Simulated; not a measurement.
Subject: the energy of configuration A over configuration B. The value is E(A) − E(B).

Cell A: a stack of composition FeIr8Pd built on Ir (fcc, Fm-3m) (111), with 8 atoms on that crystal's sites, 10 atoms, hexagonal cell of 2.74 Å (6.5 Å²), symmetry P3m1, 19.8 Å thick under 16 Å of vacuum, in-plane vectors held at the crystal's, which may strain the added film; planes from bottom to top: Ir × 8 | Fe | Pd, its two faces unlike (dipole correction applied); spin state with PBE: net moment 3.2 μB a cell, k-point mesh 19×19×1.
```
FeIr8Pd
1.0
    2.73774     0.00000     0.00000
    1.36887     2.37095     0.00000
    0.00000     0.00000    36.11822
Ir Fe Pd
8 1 1
Direct
  0.00000   0.00000   0.22388
  0.33333   0.33333   0.28445
  0.66667   0.66667   0.34596
  0.00000   0.00000   0.40804
  0.33333   0.33333   0.46995
  0.66667   0.66667   0.53181
  0.00000   0.00000   0.59339
  0.33333   0.33333   0.65603
  0.66667   0.66667   0.71429
  0.33333   0.33333   0.77221
```

Cell B: a stack of composition FeIr8Pd built on Ir (fcc, Fm-3m) (111), with 8 atoms on that crystal's sites, 10 atoms, hexagonal cell of 2.74 Å (6.5 Å²), symmetry P3m1, 19.8 Å thick under 16 Å of vacuum, in-plane vectors held at the crystal's, which may strain the added film; planes from bottom to top: Ir × 8 | Fe | Pd, its two faces unlike (dipole correction applied); spin state with PBE: net moment 3.2 μB a cell, k-point mesh 19×19×1.
```xyz
10
Lattice="2.7377 0.0000 0.0000 1.3689 2.3710 0.0000 0.0000 0.0000 36.1182" Properties=species:S:1:pos:R:3 pbc="T T T"
Ir     0.0000     0.0000     8.0855
Ir     1.3689     0.7903    10.2735
Ir     2.7377     1.5806    12.4949
Ir     0.0000     0.0000    14.7370
Ir     1.3689     0.7903    16.9732
Ir     2.7377     1.5806    19.2077
Ir     0.0000     0.0000    21.4320
Ir     1.3689     0.7903    23.6926
Fe     2.7377     1.5806    25.8021
Pd     0.0000     0.0000    27.8927
```

All numbers come from an electronic-structure code, plane waves with PAW, the program's default PAW set, cutoff 420 eV, 500 eV for r2SCAN. The structures are at rest with PBE, within the held lattices; other levels are single points on them. Neutral cells; Fermi-Dirac smearing of at most 0.10 eV in the solids, energies taken to zero width. The lattices are those relaxed with PBE or held as stated, so at other levels the solids can be strained, which adds to the spread. A dispersion term (D3(BJ), or D4 for r2SCAN) was computed beside these levels and is taken off wherever the name lacks it. No zero-point or thermal terms. Cells are local rest points, mostly with their start's symmetry. Spin-orbit coupling is left out. Spin states are those reached from the starting moments, not proven ground states. Values are for these cell sizes. The state moves with the level: A has a net moment of 3.6 μB with r2SCAN and 3.2 μB with PBE; B has a net moment of 3.6 μB with r2SCAN and 3.2 μB with PBE. Cell A has symmetry P3m1 and got no random move, so less symmetric positions, which may lie lower, weren't tried. Cell B has symmetry P3m1 and got no random move, so less symmetric positions, which may lie lower, weren't tried.

Question: Estimate the value that r2SCAN returns for this input.

Answer: -0.02 eV for A less B, too close to call.

Question: How does the value move with the functional?

Answer: 
```json
[
 {"Method": "PBE", "value (eV)": "-0.01", "less r2SCAN": "0.01"}
]
```

The levels span only 0.01 eV, too little to tell them apart.
